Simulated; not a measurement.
```yaml
crystal:
  lattice:
    - [7.37385, 0.00000, 0.00000]
    - [0.00000, 6.86427, 0.00000]
    - [0.00000, 0.00000, 12.76816]
  atoms:
    - { symbol: In, position: [0.99178, 0.00211, 0.01104] }
    - { symbol: P, position: [0.99994, 0.37413, 0.99607] }
    - { symbol: In, position: [0.67489, 0.50211, 0.01104] }
    - { symbol: P, position: [0.66673, 0.87413, 0.99607] }
    - { symbol: In, position: [0.49178, 0.00211, 0.15443] }
    - { symbol: P, position: [0.49994, 0.37413, 0.16940] }
    - { symbol: In, position: [0.17489, 0.50211, 0.15443] }
    - { symbol: P, position: [0.16673, 0.87413, 0.16940] }
    - { symbol: Mg, position: [0.00263, 0.99620, 0.33113] }
    - { symbol: Se, position: [0.00125, 0.37718, 0.33179] }
    - { symbol: Mg, position: [0.66404, 0.49620, 0.33113] }
    - { symbol: Se, position: [0.66542, 0.87718, 0.33179] }
    - { symbol: Mg, position: [0.49740, 0.00014, 0.49881] }
    - { symbol: Se, position: [0.50181, 0.37823, 0.50049] }
    - { symbol: Mg, position: [0.16927, 0.50014, 0.49881] }
    - { symbol: Se, position: [0.16486, 0.87823, 0.50049] }
    - { symbol: Mg, position: [0.99740, 0.00014, 0.66666] }
    - { symbol: Se, position: [0.00181, 0.37823, 0.66498] }
    - { symbol: Mg, position: [0.66927, 0.50014, 0.66666] }
    - { symbol: Se, position: [0.66486, 0.87823, 0.66498] }
    - { symbol: Mg, position: [0.50263, 0.99620, 0.83434] }
    - { symbol: Se, position: [0.50125, 0.37718, 0.83368] }
    - { symbol: Mg, position: [0.16404, 0.49620, 0.83434] }
    - { symbol: Se, position: [0.16542, 0.87718, 0.83368] }
```

The numbers are results of PBE (plane waves to 420 eV, PAW), not measurements. No spin–orbit coupling; PBE gaps are too small against experiment. Its k-point mesh 3×4×2, Fermi–Dirac width 0.01 eV.

This cell holds two materials in layers. Name them, and give its gap.

A (11-20) superlattice of 2 layers of InP and 4 of MgSe (both in the wurtzite type), in-plane lattice that of MgSe; the cell holds In4P4Mg8Se8 (InP and MgSe held in this type, which need not be the stable form).
* **strain of bulk InP held on this lattice, in plane and along the normal**: +1.21 and -0.54 %, then -0.32 %
* **PBE gap of the superlattice over the mesh and listed points off it**: 1.57 eV
